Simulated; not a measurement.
Start of a relaxation of (Ru,Ir) alloy cell IrRu3 (hexagonal close-packed start), prepared with a machine-learned potential:

```xyz
16
Lattice="0.0001 -4.7457 -4.3329 -0.0006 4.7444 -4.3315 5.4783 0.0003 4.3325" Properties=species:S:1:pos:R:3 pbc="T T T"
Ru     1.3571    -0.7991    -3.2535
Ru     5.4795     1.5903     1.0849
Ru     5.4914    -3.1486     1.0816
Ir     4.1140    -0.7900     1.0862
Ru     2.7290     1.5825    -3.3197
Ru     2.7381    -3.1642    -3.1786
Ru     1.3608     3.9489    -3.2450
Ru     4.1162    -0.7944    -3.2530
Ru     2.7312    -1.5831    -1.1044
Ir     1.3842     0.7964    -1.0831
Ru     1.3541     0.7823    -5.4153
Ru     0.0210     3.1569    -5.3890
Ir     4.0940     0.8022    -1.0945
Ru     4.1229    -3.9517    -1.0550
Ir     2.7374     3.1504    -1.0739
Ru    -0.0083    -1.5872    -5.4427
```

These are r2SCAN (plane waves to 500 eV, PAW) values and carry that method's errors. Scalar-relativistic, without spin–orbit coupling; the runs are not spin-polarised. Its k-point mesh 6×6×6, Fermi–Dirac width 0.05 eV.

Held fixed: nothing of the cell; free forces relaxed under 0.03 eV/Å.

**Question.** What does it relax into, and how much energy is released?

**Answer.** The energy falls by 0.266 eV, and the end has space group P1.

```xyz
16
Lattice="-0.0003 -4.6986 -4.2869 0.0003 4.6983 -4.2866 5.4261 0.0005 4.2867" Properties=species:S:1:pos:R:3 pbc="T T T"
Ru     1.3573    -0.7861    -3.2127
Ru     5.4293     1.5744     1.0721
Ru     5.4282    -3.1333     1.0713
Ir     4.0736    -0.7844     1.0702
Ru     2.7107     1.5617    -3.2354
Ru     2.7091    -3.1275    -3.1946
Ru     1.3472     3.9123    -3.2172
Ru     4.0741    -0.7857    -3.2134
Ru     2.7086    -1.5760    -1.0793
Ir     1.3460     0.7780    -1.0715
Ru     1.3586     0.7883    -5.3577
Ru     0.0101     3.1314    -5.3502
Ir     4.0812     0.7810    -1.0787
Ru     4.0672    -3.9076    -1.0665
Ir     2.7094     3.1421    -1.0630
Ru    -0.0015    -1.5669    -5.3677
```
